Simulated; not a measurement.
The reference is ZnTe in the zinc blende structure (space group F-43m, No. 216; a = 6.179 Å).

Modification: a hydrostatic pressure of 1.8 GPa.

Levels (PAW): PBE (420 eV, no spin-orbit coupling); r2SCAN (500 eV, scalar-relativistic without spin-orbit coupling); HSE06 (420 eV, no SOC); PBE+SOC (420 eV, with spin-orbit coupling).

At the geometry relaxed with PBE, these levels gave the following band gaps, in shuffled order: (a) 2.27 eV, (b) 0.97 eV, (c) 1.82 eV, (d) 1.25 eV.

Match each gap to its level.

(a) HSE06; (b) PBE+SOC; (c) r2SCAN; (d) PBE.

Single points use the geometry relaxed with PBE. The spin-orbit shifts are approximate. Spin-orbit coupling, missing from the scalar runs, can matter with Te. Load acts through the strain it causes; cell and atoms are relaxed under it. Whether these cells are dynamically stable was not tested.
